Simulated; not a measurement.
## A self-consistent single point of KRuF₆ (R3m, 8 atoms in the cell) with the unnamed code

Level of theory: PBEsol, default PAW files made with PBE (plane waves; the unnamed code).

This input was run:

Unnamed-code input:
```yaml
# KRuF6
crystal:
  lattice:
    - [3.76182600, 2.17189100, 2.44616000]
    - [-3.76182600, 2.17189100, 2.44616000]
    - [0.00000000, -4.34378200, 2.44616000]
  atoms:
    - { symbol: K, position_ang: [-0.00000000, 0.00000000, 3.71923706] }
    - { symbol: Ru, position_ang: [0.00000000, 0.00000000, 0.00000000], spin: 2.0 }
    - { symbol: F, position_ang: [0.00000000, -2.82688989, 3.56077727] }
    - { symbol: F, position_ang: [0.00000000, 2.82688989, 3.77770273] }
    - { symbol: F, position_ang: [2.44815874, 1.41344494, 3.56077727] }
    - { symbol: F, position_ang: [-2.44815874, -1.41344494, 3.77770273] }
    - { symbol: F, position_ang: [-2.44815874, 1.41344494, 3.56077727] }
    - { symbol: F, position_ang: [2.44815874, -1.41344494, 3.77770273] }
basis:
  ecutwfc: 420.0
kpoints:
  mp_grid: { grid: [5, 5, 5] }
hamiltonian:
  xc: pbesol
  pseudopotentials: { kind: paw }
magnetization:
  spin_polarized: true
scf:
  occupations: { method: fermi_dirac, width: 0.01 }
output:
  forces: true
  eigenvalues: true
  stress: true
```

Log, with long lists cut:

```
WARN dft: RAYON_NUM_THREADS=1 ignored (pool sized by the plan → 1); use --threads N
Pseudopotentials: kind: paw
Pseudopotential: K, paw, valence charge 9
Pseudopotential: Ru, paw, valence charge 16
Pseudopotential: F, paw, valence charge 7
Crystal: 8 atoms, lattice volume = 119.915 Å³
Basis set: ecut = 420 eV, 2367 PW (Γ), exchange–correlation on 72×72×72 points (8 copies of the dense FFT grid, shifted against one another)
Bands: 43, of which v1, the nominal top of the filled ones, is band 34 counted from 1 (33 counted from 0)
Symmetry: 6 space group operations
Space group: R3m (ITA 160), of the structure as read, at distance tolerance 4.9e-5 Å
Magnetic group: BNS 160.65 (UNI 1295), of the structure as read, at distance tolerance 4.9e-5 Å
k-points: 19 of 125 (time reversal used)
PAW frozen core: K, regenerated for the run's functional, and the local potential with it
PAW frozen core: Ru, regenerated for the run's functional, and the local potential with it
PAW frozen core: F, regenerated for the run's functional, and the local potential with it
Initial density: superposition of atomic densities (chi_scale 0.1, normalization cell, long waves kept (reshape's long-wave potential 0.01 eV rms))
Starting moments: Σ|m| = 2 μB on 1 of 8 sites
Initial wavefunctions: pseudopotential atomic-orbital guess
Eigensolver: davidson
Functional: x = pbesol(κ = 0.804, μ = 0.12345679012345678), c = pbesol(β = 0.046)
SCF iter   1: F=—  HF=-12138.346313 eV  |F-HF|=—  |Δ(HF+E_count)|=         —  Δρ=5.42e-2 (↑5.23e-2 ↓5.42e-2)  dr2=8.69e0  dr2_m=6.85e-1  M=3.000 μB ∫|m|=3.030 μB  β_m=0.30  ethr=3.10e-3  ⟨swp⟩=6.8  Hψ=6655  notcnv=0
Mixer restart at iter 1: flushing history
all-band conjugate gradients solve this SCF's bands
preconditioner: auto → Resta (q_TF=auto, 2.476 Å⁻¹)
spin=Collinear: Resta preconditioning applied to the charge; magnetization (m = ρ↑ − ρ↓) channel mixes plain (no charge-response kernel on spin).
SCF iter   2: F=—  HF=-12136.300222 eV  |F-HF|=—  |Δ(HF+E_count)|=    2.05e0  Δρ=3.18e-2 (↑3.18e-2 ↓2.61e-2)  dr2=2.72e0  dr2_m=3.86e-1  M=3.000 μB ∫|m|=3.035 μB  β_m=0.43  ethr=3.10e-3  ⟨swp⟩=2.6  Hψ=3106  notcnv=0  defer=151
SCF iter   3: F=—  HF=-12135.755890 eV  |F-HF|=—  |Δ(HF+E_count)|=   5.44e-1  Δρ=1.49e-2 (↑1.49e-2 ↓1.21e-2)  dr2=9.16e-1  dr2_m=9.09e-2  M=3.000 μB ∫|m|=3.052 μB  β_m=0.67  ethr=3.10e-3  ⟨swp⟩=2.6  Hψ=3129  notcnv=0  defer=165
SCF iter   4: F=—  HF=-12135.446743 eV  |F-HF|=—  |Δ(HF+E_count)|=   3.09e-1  Δρ=3.50e-3 (↑3.33e-3 ↓3.50e-3)  dr2=7.75e-2  dr2_m=6.66e-4  M=3.000 μB ∫|m|=3.074 μB  β_m=0.83  ethr=1.37e-3  ⟨swp⟩=3.4  Hψ=3187  notcnv=0  defer=167
SCF iter   5: F=—  HF=-12135.436096 eV  |F-HF|=—  |Δ(HF+E_count)|=         —  Δρ=3.49e-3 (↑2.84e-3 ↓3.49e-3)  dr2=3.24e-2  dr2_m=4.65e-4  M=3.000 μB ∫|m|=3.075 μB  β_m=0.83  ethr=1.16e-4  ⟨swp⟩=3.2  Hψ=3367  notcnv=0  defer=166
Mixer restart at iter 5: flushing history
SCF iter   6: F=—  HF=-12135.439359 eV  |F-HF|=—  |Δ(HF+E_count)|=   3.26e-3  Δρ=2.21e-3 (↑2.18e-3 ↓2.21e-3)  dr2=1.26e-2  dr2_m=2.83e-5  M=3.000 μB ∫|m|=3.074 μB  β_m=0.70  ethr=4.84e-5  ⟨swp⟩=3.0  Hψ=3062  notcnv=0  defer=166
SCF iter   7: F=—  HF=-12135.436975 eV  |F-HF|=—  |Δ(HF+E_count)|=   2.38e-3  Δρ=4.29e-4 (↑3.79e-4 ↓4.29e-4)  dr2=1.54e-3  dr2_m=1.98e-5  M=3.000 μB ∫|m|=3.074 μB  β_m=0.85  ethr=1.88e-5  ⟨swp⟩=2.2  Hψ=2915  notcnv=0  defer=166
SCF iter   8: F=—  HF=-12135.437163 eV  |F-HF|=—  |Δ(HF+E_count)|=   1.88e-4  Δρ=1.56e-4 (↑8.88e-5 ↓1.56e-4)  dr2=8.43e-5  dr2_m=4.22e-6  M=3.000 μB ∫|m|=3.074 μB  β_m=0.92  ethr=2.29e-6  ⟨swp⟩=2.4  Hψ=2714  notcnv=0  defer=166
SCF iter   9: F=—  HF=-12135.437174 eV  |F-HF|=—  |Δ(HF+E_count)|=   1.03e-5  Δρ=5.62e-5 (↑3.13e-5 ↓5.62e-5)  dr2=8.73e-6  dr2_m=3.79e-7  M=3.000 μB ∫|m|=3.074 μB  β_m=0.94  ethr=1.26e-7  ⟨swp⟩=2.1  Hψ=2801  notcnv=0  defer=166
SCF iter  10: F=—  HF=-12135.437178 eV  |F-HF|=—  |Δ(HF+E_count)|=   3.85e-6  Δρ=2.85e-5 (↑2.64e-5 ↓2.85e-5)  dr2=2.38e-6  dr2_m=8.49e-9  M=3.000 μB ∫|m|=3.074 μB  β_m=0.77  ethr=1.30e-8  ⟨swp⟩=2.0  Hψ=2903  notcnv=0  defer=166
SCF iter  11: F=—  HF=-12135.437177 eV  |F-HF|=—  |Δ(HF+E_count)|=   3.82e-7  Δρ=4.63e-6 (↑4.34e-6 ↓4.63e-6)  dr2=1.03e-7  dr2_m=4.87e-10  M=3.000 μB ∫|m|=3.074 μB  β_m=0.88  ethr=3.55e-9  ⟨swp⟩=2.0  Hψ=2236  notcnv=0  defer=166
SCF iter  12: F=-12135.437177 eV  HF=-12135.437177 eV  |F-HF|=8.64e-9  |Δ(HF+E_count)|=   5.34e-8  Δρ=2.92e-6 (↑1.86e-6 ↓2.92e-6)  dr2=2.09e-8  dr2_m=9.42e-10  M=3.000 μB ∫|m|=3.074 μB  ethr=1.49e-10  ⟨swp⟩=10.3  Hψ=7671  notcnv=0
SCF 1 converged in 12 iterations: F = -12135.437177 eV  dr2 = 2.09e-8
SCF converged after 12 iterations
Magnetization: 3.0000 μB (35.0000 up, 32.0000 down)
Absolute magnetization: 3.0793 μB (∫|ρ↑−ρ↓|, with the PAW one-centre terms)
Spin contamination: 0.0062 ħ² per cell (⟨S²⟩ above its minimum at these occupations)
Per-site moments (μB) at R_I (Å): [(0.001576183033014179, 1.166341513846416), (1.5364697987876703, 0.7764794654073044), (0.13349677011868402, 0.7764794654073052), (0.13161599005030677, 0.7764794654073044), (0.13349677011868394, 0.7764794654073051), [...]
Free energy (F): -12135.437177 eV
Harris-Foulkes:  -12135.437177 eV  (|F-HF|=8.64e-9)
Internal energy: -12135.437177 eV  (E = F + TS)
E sigma→0 (E₀):  -12135.437177 eV
Fermi energy:    3.077108 eV
--- Per-component energies (eV) ---
  E_band       = -751.350115
  E_kinetic    = 1986.517986
  E_local      = -7186.651080  (includes V_loc(G=0)·N_el)
  E_nonlocal   = 799.141418
  E_hartree    = 2645.910226
  E_xc         = -787.695012
  E_vxc        = -1001.244982  (∫ρ·V_xc dr)
  E_paw        = -5319.346385  (= ΣΔE_a)
  E_vpaw       = -640.939691  (= ΣTr[D̂ρ^β])
  E_aug_tail   = 0.011588  (compensation charges beyond the density's cutoff)
  E_ewald      = -4273.941755
  E_core_change = 0.615837  (= ΣΔE_core)
  E_smearing   = -0.000000  (= −TS)
  E_closure    = 0.000000  (closes the sum)
  Σ components = -12135.437177   (vs F -12135.437177, Δ=0.00e0)
--- Forces (eV/Å), atoms counted from 1 ---
  atom   1  K     -0.00000000     0.00000000    -0.06044050
  atom   2  Ru     0.00000000    -0.00000000     0.13721254
  atom   3  F     -0.00000000    -0.36475563    -0.26265130
  atom   4  F      0.00000000     0.34280266     0.23707625
  atom   5  F      0.31588764     0.18237782    -0.26265130
  atom   6  F     -0.29687581    -0.17140133     0.23707625
  atom   7  F     -0.31588764     0.18237782    -0.26265130
  atom   8  F      0.29687581    -0.17140133     0.23707625
  max |Σ_I F_I| component: 4.69e-5 eV/Å
--- Stress (GPa, compression-positive) ---
       -1.428114      -0.000000      -0.000000
       -0.000000      -1.428114       0.000000
       -0.000000       0.000000      -1.693146
  P = ⅓ Tr σ = -1.5165 GPa (-15.165 kbar)
  The stress holds the Pulay correction. Without it, at fixed plane waves, as pw.x and ABINIT print it: P = -2.1839 GPa
--- Band table (eV; the first three rows and the last of 38) ---
  k-point 0 ↑: bands = ["-72.5212", "-42.5553", "-42.5032", "-42.5032", "-24.1913", "-19.7912", "-19.4097", "-19.4097", "-19.0451", "-19.0451", "-19.0121", "-7.7853", "-7.7488", "-7.7488", "-3.8787", "-3.8787", "-3.0921", "-3.0432", "-3.0432", [...]
  k-point 1 ↑: bands = ["-72.5212", "-42.5554", "-42.5032", "-42.5032", "-24.1900", "-19.7679", "-19.4186", "-19.4035", "-19.0723", "-19.0360", "-19.0218", "-7.7943", "-7.7518", "-7.7495", "-3.8316", "-3.8169", "-3.0829", "-3.0586", "-2.9585", [...]
  k-point 2 ↑: bands = ["-72.5212", "-42.5554", "-42.5033", "-42.5032", "-24.1877", "-19.7276", "-19.4321", "-19.3829", "-19.1439", "-19.0232", "-19.0221", "-7.8119", "-7.7566", "-7.7474", "-3.7590", "-3.7166", "-3.1210", "-3.0175", "-2.7947", [...]
  k-point 18 ↓: bands = ["-70.8790", "-40.8710", "-40.8013", "-40.8013", "-24.1807", "-19.3727", "-19.2481", "-19.2385", "-18.8646", "-18.7549", "-18.7489", "-7.8261", "-7.7461", "-7.7401", "-3.4889", "-3.4759", "-2.3327", "-2.2318", "-1.9246", [...]
```

The run converged in 12 iterations.

The starting cell comes from a database of computed structures (which also holds hypothetical and non-ambient phases and stackings), without a prior relaxation at this level. Its lattice was rescaled by up to half a per cent. One atom was moved a little off its site on purpose. With one magnetic atom in the cell only a parallel order is possible. The unnamed code's pressure includes its estimate of the finite-basis (Pulay) stress. Without the estimate this run gives -2.18 GPa.
